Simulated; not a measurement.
The parent structure is WS2 in the 2H-MoS2 type structure (space group P6_3/mmc, No. 194; a = 3.115 Å, c = 11.773 Å; layered, stacked along the Cartesian z axis).

It is then changed as follows: Mo takes the place of W on all its sites; the structure is relaxed again.

Levels (PAW): PBEsol-D3(BJ) (420 eV, spin-orbit coupling left out); PBEsol+SOC (420 eV, noncollinear with spin-orbit coupling).

The geometry is relaxed with PBEsol-D3(BJ).

| Quantity | Result |
|---|---|
| PBEsol-D3(BJ) gap character | indirect, Γ → K–Γ (44 % along) |
| PBEsol-D3(BJ) valence-band top at Γ | 0.00, -0.96, -1.60 eV |
| PBEsol-D3(BJ) smallest direct gap | 1.79 eV |
| PBEsol-D3(BJ) width of the top valence band | 1.88 eV |

Question: Predict the gap character, valence-band top at Γ, smallest direct gap and width of the top valence band from PBEsol+SOC.

Answer: The gap character remains indirect, Γ → K–Γ (44 % along); the valence-band top at Γ (three highest Kramers pairs, from the VBM) changes from 0.00, -0.96, -1.60 eV to 0.00, -0.97, -1.60 eV; the smallest direct gap drops by 0.03 eV (1.79 eV → 1.76 eV); the width of the top valence band is nearly the same (1.88 eV against 1.87 eV).

Single points use the geometry relaxed with PBEsol-D3(BJ). The spin-orbit shifts are approximate. Whether these cells are dynamically stable was not tested.
